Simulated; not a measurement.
Starting structure for the (110) surface of diamond, F on every dangling bond (bottom of the slab: built like the top, H on every dangling bond, free).

```yaml
crystal:
  lattice:
    - [2.52547, 0.00000, 0.00000]
    - [0.00000, 3.57155, 0.00000]
    - [0.00000, 0.00000, 28.50000]
  atoms:
    - { symbol: C, position: [0.00000, 0.00000, 0.31991] }
    - { symbol: C, position: [0.50000, 0.75000, 0.31991] }
    - { symbol: C, position: [0.50000, 0.50000, 0.36421] }
    - { symbol: C, position: [0.00000, 0.25000, 0.36421] }
    - { symbol: C, position: [0.00000, 0.00000, 0.40852] }
    - { symbol: C, position: [0.50000, 0.75000, 0.40852] }
    - { symbol: C, position: [0.50000, 0.50000, 0.45283] }
    - { symbol: C, position: [0.00000, 0.25000, 0.45283] }
    - { symbol: C, position: [0.00000, 0.00000, 0.49713] }
    - { symbol: C, position: [0.50000, 0.75000, 0.49713] }
    - { symbol: C, position: [0.50000, 0.50000, 0.54144] }
    - { symbol: C, position: [0.00000, 0.25000, 0.54144] }
    - { symbol: C, position: [0.00000, 0.00000, 0.58575] }
    - { symbol: C, position: [0.50000, 0.75000, 0.58575] }
    - { symbol: C, position: [0.50000, 0.50000, 0.63005] }
    - { symbol: C, position: [0.00000, 0.25000, 0.63005] }
    - { symbol: C, position: [0.00000, 0.00000, 0.67436] }
    - { symbol: C, position: [0.50000, 0.75000, 0.67436] }
    - { symbol: H, position: [0.00000, 0.18267, 0.28754] }
    - { symbol: H, position: [0.50000, 0.56733, 0.28754] }
    - { symbol: F, position: [0.00000, 0.21500, 0.71246] }
    - { symbol: F, position: [0.50000, 0.53500, 0.71246] }
```

The numbers are results of PBE (plane waves to 420 eV, PAW), not measurements.

Slab: 22 atoms, 12.1 Å thick at the start with caps and adatoms (thin: gaps and levels are the slab's own); k 9x7x1, smearing 0.025 eV, dipole-corrected; 2 atoms held, the rest relaxed; start symmetry kept, larger cells not searched; no spin, no spin-orbit, no U. Held atoms (counted from 1): 9, 10.

**Question.** Which atoms move most when this structure relaxes, how far, and what energy is gained?

**Answer.** the energy falls by 3.27 eV. It is one candidate, not shown to be the stable structure of the face. Moves over a fifth of the largest (Å, atoms counted from 1):

```
atom    Δx     Δy     Δz
----  ----  -----  -----
F21   0.00  -0.29   0.11
F22   0.00   0.29   0.11
H19   0.00  -0.07   0.03
H20   0.00   0.07   0.03
C17   0.00  -0.03  -0.06
C18   0.00   0.03  -0.06
```

Path of the relaxation:

```tsv
step	E − E_final (eV)	largest force component (eV/Å)
1	3.266	11.783
2	0.368	3.254
4	0.027	0.837
5	0.005	0.367
6	0.000	0.010
7	0.000	0.010
```
